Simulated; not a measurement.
free sheet of monolayer 1H MoSe2: Mo20Se40, 3 atomic planes, area 191 Å², cell height 16.3 Å with vacuum; both faces free, started from the relaxed sheet, in-plane cell fixed at 1.000 times the relaxed lattice. Method: PBE, large-core Se (plane waves, PAW). Mean temperature 303 K, 11.2 ps sampled after 4.8 ps of Langevin dynamics; k-points: Γ only; no spin polarisation or spin-orbit coupling.

A denser in-plane k-mesh moves the forces of one frame by 0.01 eV/Å rms. Bonds are counted up to Mo-Se 2.93 Å; heights count from the centre of mass. The normal motion holds for this cell size only: a larger free sheet also has longer bending waves, which add to it.

| plane (from the bottom) | atoms | start height (Å) | mean height (Å) | spread of site heights (Å) | rms motion, normal (Å) | rms motion, in plane (Å) | in-plane shift from the start (Å) | coordination |
|---|---|---|---|---|---|---|---|---|
| 1 | Se20 | -1.67 | -1.67 | 0.00 | 0.07 | 0.07 | 0.00 | 3.0 |
| 2 | Mo20 | 0.00 | … | … | … | … | … | … |
| 3 | Se20 | 1.67 | … | … | … | … | … | … |

**Question.** Complete the blanks.

**Answer.** 
- 3, mean height (Å): 1.67
- 3, spread of site heights (Å): 0.00
- 3, rms motion, normal (Å): 0.07
- 3, rms motion, in plane (Å): 0.07
- 3, in-plane shift from the start (Å): 0.00
- 3, coordination: 3.0
- 2, mean height (Å): 0.00
- 2, spread of site heights (Å): 0.00
- 2, rms motion, normal (Å): 0.06
- 2, rms motion, in plane (Å): 0.05
- 2, in-plane shift from the start (Å): 0.00
- 2, coordination: 6.0
